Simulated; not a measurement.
wurtzite ZnO, (11-20) cell, strained to CdO (held in plane at the PBE lattice of wurtzite CdO, a hypothetical phase, as CdO is rocksalt in nature): strain +11.91 and +9.50 % in plane, -7.50 % along the normal after relaxing.

```
CELL_PARAMETERS angstrom
      6.35655     0.00000     0.00000
      0.00000     5.79656     0.00000
      0.00000     0.00000     3.03357
ATOMIC_POSITIONS crystal
  Zn 0.99575 0.00274 0.00000
  O  0.98734 0.37326 0.00000
  Zn 0.67092 0.50274 0.00000
  O  0.67932 0.87326 0.00000
  Zn 0.49575 0.00274 0.50000
  O  0.48734 0.37326 0.50000
  Zn 0.17092 0.50274 0.50000
  O  0.17932 0.87326 0.50000
```

Methods: PBE (plane waves to 420 eV, PAW); r2SCAN (plane waves to 500 eV, PAW); HSE06 (plane waves to 420 eV, PAW); HSE06 with spin-orbit coupling (plane waves to 420 eV, PAW). Geometries and values that name no level are of the first. Values not marked SOC have no spin–orbit coupling; PBE gaps are too small against experiment. Its k-point mesh 5×5×10, Fermi–Dirac width 0.01 eV. HSE06 ran on meshes of its own (3×4×7, 3×3×6); its edges and gaps are taken over the mesh and over extra points off it, mostly where PBE has its edges.

All levels ran on one geometry.

```csv
level,mesh,gap (eV),valence edge over the mean potential (eV),conduction edge (eV)
PBE,5×5×10,under 0.05,–,–
r2SCAN,5×5×10,0.40,1.79,2.18
HSE06,3×4×7,[?],[?],[?]
HSE06+SOC,3×3×6,[?],[?],[?]
```

### Question
What belongs in the gaps?

### Answer

- HSE06, gap (eV): 1.50
- HSE06, valence edge over the mean potential (eV): 1.02
- HSE06, conduction edge (eV): 2.52
- HSE06+SOC, gap (eV): 1.50
- HSE06+SOC, valence edge over the mean potential (eV): 1.02
- HSE06+SOC, conduction edge (eV): 2.52
